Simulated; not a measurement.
A 33-atom cell of Al interstitial in Al3Sc (Pm-3m), charge 0, off equilibrium (a step of a relaxation). Method: PBE, PAW (plane waves to 420 eV). 5×5×5 Γ-centred k-points, no spin polarisation. The relaxation began from host sites. No random moves were made, so the site's symmetry is held. Other starts of this defect can end lower.

```
33
Lattice="8.212 0.000 0.000 0.000 8.212 0.000 0.000 0.000 8.212" Properties=species:S:1:pos:R:3 pbc="T T T"
Sc     0.000     0.000     0.000
Al     0.000     2.053     2.053
Al     2.053     0.000     2.053
Al     2.053     2.053     0.000
Sc     0.000     0.000     4.106
Al     0.000     2.053     6.159
Al     2.053     0.000     6.159
Al     2.053     2.053     4.106
Sc     0.000     4.106     0.000
Al     0.000     6.159     2.053
Al     2.053     4.106     2.053
Al     2.053     6.159     0.000
Sc     0.000     4.106     4.106
Al     0.000     6.159     6.159
Al     2.053     4.106     6.159
Al     2.053     6.159     4.106
Sc     4.106     0.000     0.000
Al     4.106     2.053     2.053
Al     6.159     0.000     2.053
Al     6.159     2.053     0.000
Sc     4.106     0.000     4.106
Al     4.106     2.053     6.159
Al     6.159     0.000     6.159
Al     6.159     2.053     4.106
Sc     4.106     4.106     0.000
Al     4.106     6.159     2.053
Al     6.159     4.106     2.053
Al     6.159     6.159     0.000
Sc     4.106     4.106     4.106
Al     4.106     6.159     6.159
Al     6.159     4.106     6.159
Al     6.159     6.159     4.106
Al     2.053     2.053     2.053
```

Q: Which atoms (counted from 1) feel the largest forces, and how much energy is released by the end of this relaxation?

A: 
```json
[
 {"atom": "Al2", "Fx": "-6.46", "Fy": "0.00", "Fz": "0.00", "size (eV/Å)": "6.46"},
 {"atom": "Al3", "Fx": "0.00", "Fy": "-6.46", "Fz": "0.00", "size (eV/Å)": "6.46"},
 {"atom": "Al4", "Fx": "0.00", "Fy": "0.00", "Fz": "-6.46", "size (eV/Å)": "6.46"},
 {"atom": "Al8", "Fx": "0.00", "Fy": "0.00", "Fz": "6.46", "size (eV/Å)": "6.46"},
 {"atom": "Al11", "Fx": "0.00", "Fy": "6.46", "Fz": "0.00", "size (eV/Å)": "6.46"},
 {"atom": "Al18", "Fx": "6.46", "Fy": "0.00", "Fz": "0.00", "size (eV/Å)": "6.46"}
]
```
Relaxation lowers the energy by 7.70 eV.
